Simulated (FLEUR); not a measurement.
**FLEUR run on CdO (Fm-3m, 2 atoms in the cell): self-consistent single point**

Computed with LDA (Vosko-Wilk-Nusair), all-electron FLAPW (FLEUR), scalar-relativistic valence run with FLEUR.

Input as run:

Input of the input generator:

```
CdO crystal
&input film=f /
-0.0000000000 2.3609950000 2.3609950000
2.3609950000 0.0000000000 2.3609950000
2.3609950000 2.3609950000 0.0000000000
1.8897261246
1.0 1.0 1.0

2
48 0.0000000000 0.0000000000 0.0000000000
8 0.5000000000 0.5000000000 0.5000000000

&comp jspins=1 /
&exco xctyp='vwn' /
&kpt div1=12 div2=12 div3=12 gamma=t /
&end /
```

```xml
<?xml version="1.0" encoding="UTF-8" standalone="no"?>
<fleurInput fleurInputVersion="0.39">
   <comment>
      CdO crystal                                                                                         
   </comment>
   <calculationSetup>
      <cutoffs Kmax="4.0" Gmax="16.0" GmaxXC="16.0" numbands="0"/>
      <scfLoop itmax="80" minDistance="0.00001" maxIterBroyd="15" imix="Anderson" alpha="0.05" precondParam="0.0" spinf="2.0"/>
      <coreElectrons ctail="T" frcor="F" kcrel="0" coretail_lmax="0"/>
      <xcFunctional name="vwn" relativisticCorrections="F"/>
      <magnetism jspins="1"/>
      <soc l_soc="F" theta="0.0" phi="0.0" spav="F"/>
      <expertModes spex="0" secvar="F"/>
      <geometryOptimization l_f="T" forcealpha="1.0" forcemix="BFGS" epsdisp="0.00001" epsforce="0.00001"/>
      <ldaU l_linMix="F" mixParam="0.05" spinf="1.0"/>
   </calculationSetup>
   <cell>
      <bzIntegration valenceElectrons="24.0" mode="hist" fermiSmearingEnergy="0.00183747">
         <kPointListSelection listName="default-1"/>
         <!-- k-points included here -->
         <xi:include xmlns:xi="http://www.w3.org/2001/XInclude" href="kpts.xml"> </xi:include>
      </bzIntegration>
      <!-- symmetry operations included here -->
      <xi:include xmlns:xi="http://www.w3.org/2001/XInclude" href="sym.xml"> </xi:include>
      <bulkLattice scale="1.0">
         <bravaisMatrix>
            <row-1>    0.0000000000000000     4.4616339315499767     4.4616339315499767</row-1>
            <row-2>    4.4616339315499767     0.0000000000000000     4.4616339315499767</row-2>
            <row-3>    4.4616339315499767     4.4616339315499767     0.0000000000000000</row-3>
         </bravaisMatrix>
      </bulkLattice>
   </cell>
   <atomSpecies>
      <species name="Cadmium (Cd)" element="Cd" atomicNumber="48">
         <mtSphere radius="2.61" gridPoints="919" logIncrement="0.014"/>
         <atomicCutoffs lmax="10" lnonsphr="8"/>
         <electronConfig flipSpins="F">
            <coreConfig>(1s1/2) (2s1/2) (2p1/2) (2p3/2) (3s1/2) (3p1/2) (3p3/2) (4s1/2) (3d3/2) (3d5/2)</coreConfig>
            <valenceConfig>(4p1/2) (4p3/2) (5s1/2) (4d3/2) (4d5/2)</valenceConfig>
         </electronConfig>
         <energyParameters s="5" p="5" d="4" f="4"/>
         <lo type="SCLO" l="1" n="4" eDeriv="0"/>
         <lo type="HELO" l="2" n="5" eDeriv="0"/>
      </species>
      <species name="Oxygen (O)" element="O" atomicNumber="8">
         <mtSphere radius="1.47" gridPoints="519" logIncrement="0.02"/>
         <atomicCutoffs lmax="6" lnonsphr="4"/>
         <electronConfig flipSpins="F">
            <coreConfig>(1s1/2)</coreConfig>
            <valenceConfig>(2s1/2) (2p1/2) (2p3/2)</valenceConfig>
            <stateOccupation state="(2p1/2)" spinUp="0.6666666666667" spinDown="0.6666666666667"/>
            <stateOccupation state="(2p3/2)" spinUp="1.3333333333333" spinDown="1.3333333333333"/>
         </electronConfig>
         <energyParameters s="2" p="2" d="3" f="4"/>
      </species>
   </atomSpecies>
   <atomGroups>
      <atomGroup species="Cadmium (Cd)">
         <relPos label="                   1">.0000000000 .0000000000 .0000000000</relPos>
         <force calculate="T" relaxXYZ="TTT"/>
      </atomGroup>
      <atomGroup species="Oxygen (O)">
         <relPos label="                   2">1.000/2.000 1.000/2.000 1.000/2.000</relPos>
         <force calculate="T" relaxXYZ="TTT"/>
      </atomGroup>
   </atomGroups>
   <output dos="F" band="F" slice="F">
      <checks vchk="F" cdinf="F"/>
      <bandDOS minEnergy="-.5*Htr" maxEnergy="0.5*Htr" sigma="0.015" storeEVData="T"/>
      <vacuumDOS vacdos="F" integ="F" star="F" nstars="0" locx1="0.0" locy1="0.0" locx2="0.0" locy2="0.0" nstm="0" tworkf="0.0"/>
      <unfoldingBand unfoldBand="F" supercellX="1" supercellY="1" supercellZ="1"/>
      <plotting iplot="0" polar="F">
         <plot TwoD="T" vec1="  1.0  0.0  0.0" vec2="  0.0  1.0  0.0" vec3="  0.0  0.0  1.0" zero="  0.0  0.0  0.0" file="plot"/>
      </plotting>
      <chargeDensitySlicing numkpt="0" minEigenval="0.0" maxEigenval="0.0" nnne="0" pallst="F"/>
      <specialOutput eonly="F"/>
      <magneticCircularDichroism mcd="F" energyLo="-10.0" energyUp="0.0"/>
   </output>
  <!-- We include the file relax.xml here to enable relaxations (see documentation) -->
  <xi:include xmlns:xi="http://www.w3.org/2001/XInclude" href="relax.xml"> <xi:fallback/> </xi:include>
</fleurInput>
```

Output, abridged:

```
      Welcome to FLEUR        (www.flapw.de)
      MaX-Release 8.1          (www.max-centre.eu)

 ========== k-point set info ==========
 Selected k-point list: default-1
 k-point list type: mesh
 12 x 12 x 12
 Number of k points: 72

 ------------Calculation Setup---------------------------
           1           2           3           4           6           8           9          12          18          24          36          72
 Number of basis functions:          222
 Iteration:     1   Distance:      20.79138708 me/bohr^3
 Iteration:     2   Distance:      17.32222822 me/bohr^3
 Iteration:     3   Distance:       7.58456570 me/bohr^3
 Iteration:     4   Distance:       5.97739241 me/bohr^3
 Iteration:     5   Distance:       1.49514173 me/bohr^3
 Iteration:     6   Distance:       0.47617399 me/bohr^3
   [... 4 lines left out ...]
 Iteration:    11   Distance:       0.00573673 me/bohr^3
 Iteration:    12   Distance:       0.00047367 me/bohr^3
 Iteration:    13   Distance:       0.00011357 me/bohr^3
 Iteration:    14   Distance:       0.00001464 me/bohr^3
 Iteration:    15   Distance:       0.00000127 me/bohr^3

 Run finished successfully
 Stop message:
   Structural relaxation: Done

[file out, last iteration]
             iter=     16
          p o t e n t i a l   g e n e r a t o r
[...]
          integral of pseudo charge density inside the slab=        0.000000   0.000000
     coulomb potential in the interstitial region:
          density-coulomb potential integrals
          total density-coulomb potenti    -9114.3758032873
          density-effective potential integrals for spin  1
          total density-effective poten   -9.3234989453E+03
          charge density-energy density integrals
          total charge density-energy d   -1.5776426833E+02
 Updated energy parameters for spin:           1
  Atom    1 5s branch from -3.46 to  1.13 htr. ; e_l =  0.1442
  Atom    1 5p branch from -2.03 to  1.74 htr. ; e_l =  0.3105
  Atom    1 4d branch from-14.04 to  0.07 htr. ; e_l = -0.0088
  Atom    1 4f branch from -9.99 to  2.10 htr. ; e_l =  0.6301
  Atom    1 4p branch from-21.63 to -2.03 htr. ; e_l(l -2.0413
  Atom    1-5d branch from  2.21 to  2.21 htr. ; e_l(l  2.2100
  Atom    2 2s branch from-18.21 to  0.68 htr. ; e_l = -0.4280
  Atom    2 2p branch from -9.99 to  1.07 htr. ; e_l =  0.0264
  Atom    2 3d branch from -9.99 to  5.57 htr. ; e_l =  0.3257
  Atom    2 4f branch from -9.99 to  9.68 htr. ; e_l =  0.4859
[...]
 fermi energy and band-weighting factors:
at   0.00000   0.00000   0.00000   k-weight:    0.000579
   19 eigenvalues :
   -2.034741   -2.034741   -2.034741   -0.410891   -0.026128   -0.026128   -0.026128   -0.015383
   -0.015383    0.167355    0.167355    0.167355    0.196939    0.745952    0.838587    0.838587
    0.838587    0.869684    0.869684
   [... 2 blocks of this kind left out ...]

[...]
FERMIE:
          first approx. to ef    (T=0)  :   0.218078 htr   (energy of the highest occ. eigenvalue)
          number of occ. states  (T=0)  :        865
          first approx. to seigv (T=0)  : -12.375173 htr
          sum of weights of occ. states :  12.000579
          sum of semicore charge        :   0.000000 e
FERHIS:  Fermi-Energy by histogram:
          bandgap                     :   0.009271 htr
          charge neutrality (T=0)     :   0.001157    (zero if the highest occ. eigenvalue is "entirely" occupied)
     EF_NEWTON:  Adjust Fermi-Energy by Newton-Method.
               Number of iterations needed  :   4
               The error in the weight is   : -0.24163E-10
               The error in ef is           :  0.30264E-10 htr
     -->  new fermi energy            :   0.223384 htr
          valence charge              :  24.000000 e
          actual charge blw ef-8kt    :  23.792824 e
          actual charge blw ef+8kt    :  24.000000 e
          number of occ. states       :       867
          sum of the valence weights  :   12.000000
          entropy         :   0.013879 *kb htr/K =   0.00000 htr/K
          sum of val. single particle energies:       -12.3754117549 htr
 Direct bandgap for spin            1 :    5.6196214042959519E-002  Htr
 at k-point            2  with k-vector    0.0000000000000000        0.0000000000000000        8.3333333333333329E-002
          valence density: spin= 1
[...]
     l-like charge
     atom     s        p        d        f        total
 -->  1    0.41450  6.34714  9.78987  0.06411   16.63723
 -->  2    1.47918  3.14018  0.00450  0.00057    4.62453
          total charge for spin  1=   24.000000
          interst. charge =       2.738239
          mt charge=             16.637232    4.624529
          total charge  =   24.000000
          z= 48.     r(1)=  0.684050E-05     dx= 0.014000     m.t.index= 919
               n    l     j    energy       weight
               1.   0.   0.5 -972.6119      2.0000
               2.   0.   0.5 -144.0295      2.0000
               2.   1.   0.5 -134.1342      2.0000
   [... 7 lines left out ...]
          atom type    1  (spin 1)
          kinetic energy=  0.567325858349E+04     sum of the eigenvalues= -0.334012851607E+04
          0.00023995  electrons lost from core.
          z=  8.     r(1)=  0.465615E-04     dx= 0.020000     m.t.index= 519
               n    l     j    energy       weight
               1.   0.   0.5  -18.2147      2.0000
          atom type    2  (spin 1)
          kinetic energy=  0.576671068058E+02     sum of the eigenvalues= -0.364293736706E+02
          0.00000058  electrons lost from core.
          total charge for spin  1=   56.000000
          interst. charge =       2.738478
          mt charge=             46.636992    6.624530
          total charge  =   56.000000
          zc=    56.000000     qfix=    1.000000
     t o t a l  e n e r g y
          sum of eigenvalues =             -3388.9333014962
          density-coulomb potential int    -9114.3758032873
          density-effective potential i    -9323.4989452663
          charge density-ex.-corr.energ     -157.7642683346
          el.-nucl. inter. diff. m.t.       6774.8836540483
          Madelung term for atom type:       -19.6995685828
          el.-nucl. inter. diff. m.t.         86.2165406678
          Madelung term for atom type:        -4.6416660299
 ---->    total energy=                    -5665.8279555369 htr
 ---->    (input%tkb*entropy) TS=              0.0000255020 htr
 ---->    free energy=                     -5665.8279810389 htr
      extrapolation for T->0
 ---->    total electron energy=           -5665.8279682879 htr
 ***** TOTAL FORCES ON ATOMS *****
 TOTAL FORCE FOR ATOM TYPE=  1  X=  0.000   Y=  0.000   Z=  0.000
                       FX_TOT= 0.000000 FY_TOT= 0.000000 FZ_TOT= 0.000000
 TOTAL FORCE FOR ATOM TYPE=  2  X=  4.462   Y=  4.462   Z=  4.462
                       FX_TOT= 0.000000 FY_TOT= 0.000000 FZ_TOT= 0.000000
 Structural relaxation: Done
```

The run converged in 15 iterations. FLEUR gives forces in its relaxation mode, with a further iteration, so its stop message speaks of a relaxation.

The starting cell comes from a database of computed structures (which also holds hypothetical and non-ambient phases and stackings), without a prior relaxation at this level. Values depend on the basis (sphere radii, cutoffs, local orbitals), which need not be converged. No gap is read from this output. The log's line on a gap gives a spacing of levels on this mesh, which the program prints for metals too.

Cost on one core of a shared machine: roughly 50 s.
